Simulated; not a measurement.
# Effect of pressure −2 GPa on TaS2

Take TaS₂ (space group R3m, No. 160; a = 3.3007 Å, c = 17.8774 Å (hexagonal axes); a cell from a computed database, its experimental status unchecked; layered, stacked along the Cartesian z axis) as the base.

Perturbation: hydrostatic tension (pressure −2 GPa).

Method: DFT with PBE-D3(BJ), PAW potentials and a 420 eV plane-wave cutoff, scalar-relativistic without spin-orbit coupling, earlier PAW set. Settings: 16×16×16 k-points, 0.05 eV Fermi–Dirac smearing.

The volume per atom grows by 1.244 Å³ to 19.99 Å³ and the density decreases by 0.45 g/cm³ to 6.79 g/cm³. The c/a ratio increases by 0.232 (5.416 → 5.648) and the shortest interatomic distance increases by 0.011 Å (2.465 Å → 2.476 Å). The enthalpy H = E + PV relative to the base's energy is -0.24 eV/atom and the band gap stays zero.

Load acts through the strain it causes; cell and atoms are relaxed under it. No phonon test of stability was made. All final runs are without spin polarisation. An odd electron count without spin: TaS2. TaS2 has a high density of states at the Fermi level and may be magnetic at this level.
